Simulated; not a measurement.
The parent structure is ZnGeP$_{2}$ in the chalcopyrite structure (space group I-42d, No. 122).

```yaml
crystal:
  lattice:
    - [-2.74998, 2.74998, 5.42257]
    - [2.74998, -2.74998, 5.42257]
    - [2.74998, 2.74998, -5.42257]
  atoms:
    - { symbol: Zn, position: [0.75000, 0.25000, 0.50000] }
    - { symbol: Zn, position: [0.00000, 0.00000, 0.00000] }
    - { symbol: Ge, position: [0.25000, 0.75000, 0.50000] }
    - { symbol: Ge, position: [0.50000, 0.50000, 0.00000] }
    - { symbol: P, position: [0.12831, 0.12500, 0.50331] }
    - { symbol: P, position: [0.62169, 0.62500, 0.49669] }
    - { symbol: P, position: [0.37500, 0.87169, 0.99669] }
    - { symbol: P, position: [0.87500, 0.37831, 0.00331] }
```

Cartesian axes are those of the cell as printed.

Level of theory: plane-wave PAW DFT at the PBE level (unnamed code 420 eV), scalar-relativistic without spin-orbit coupling, earlier PAW set.

Modification: uniaxial strain ε_xx = −4.66 %, all other strain components held at zero; the atoms relax in the strained cell.

**Question.** How does this affect the energy relative to the base, stress and largest internal atomic displacement?

**Answer.** The energy grows by 17 meV/atom; the stress (xx, yy, zz, yz, xz, xy; compression positive) comes out as (5.94, 2.87, 2.92, 0.00, 0.00, 0.00) GPa; the largest internal atomic displacement amounts to 0.022 Å.

Whether these cells are dynamically stable was not tested.
